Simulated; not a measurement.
Start from CdSe in the zinc blende structure (space group F-43m, No. 216; a = 6.196 Å). Axes: x, y, z lie along the cube axes.

Computed with PBE (plane waves to 420 eV, PAW, no SOC), earlier PAW set.

A first run, uniaxial strain ε_zz = +0.70 %, gives secant values C11 ≈ 56 GPa and C12 ≈ 38 GPa from its stress. A second run applies isotropic strain +0.56 %.

Problem. What does linear elasticity predict for the bulk modulus −ΔP/(ΔV/V₀) in the second run, and what does the run give?

Solution. Linear elasticity: (C11 + 2 C12)/3 = 44 GPa. The run gives 43 GPa; any difference comes from nonlinear terms at these strains and numerical noise.

Stability against distortions was not tested.

The program is a quantum-chemistry and plane-wave code.
